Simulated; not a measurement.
Cubic perovskite BaZrO₃ was calculated with HSE06 (plane waves, PAW).

Numerical settings: plane-wave cutoff 460 eV, 6×6×6 k mesh, Fermi–Dirac smearing 0.01 eV, scalar-relativistic PAW data made under PBE.

Equation-of-state points:

| V (Å³/atom) | E − E_lowest (meV/atom) | P (GPa) |
|---|---|---|
| 13.997 | 20.66 | 9.45 |
| 14.366 | 4.86 | 4.41 |
| 14.686 | 0.00 | 0.54 |
| 15.103 | 4.47 | -3.87 |
| 15.471 | 17.34 | -7.25 |

Q: Estimate the bulk modulus from the pressures at 14.366 and 15.103 Å³/atom, and compare it with a fit to all energies.

A: B = −V dP/dV. Between V = 14.366 and 15.103 Å³/atom, dP/dV = (-3.87 − (4.41))/(15.103 − 14.366) = -11.2 GPa per Å³/atom; at the midpoint 14.735 Å³/atom this gives B ≈ 166 GPa. The third-order Birch–Murnaghan fit gives V0 = 14.733 Å³/atom, B0 = 165 GPa, B′ = 4.4, which lies within 1 % of that estimate.

Measured, for comparison: bulk modulus 189 GPa (temperature not stated, no zero-point or thermal correction; as tabulated in Sepliarsky et al. (2023), arXiv:2212.03924); equilibrium volume per atom 14.72 Å³/atom (temperature not stated, no zero-point or thermal correction; as tabulated in Evaestov et al. (2010), arXiv:1010.1170). Computed less measured: bulk modulus -13 %, equilibrium volume per atom +0.1 %.

Note: the relaxation could not lower the start's symmetry, so the cell can be a saddle point above a distorted one.

Spin–orbit coupling is not included.

Computed values are for the static lattice.
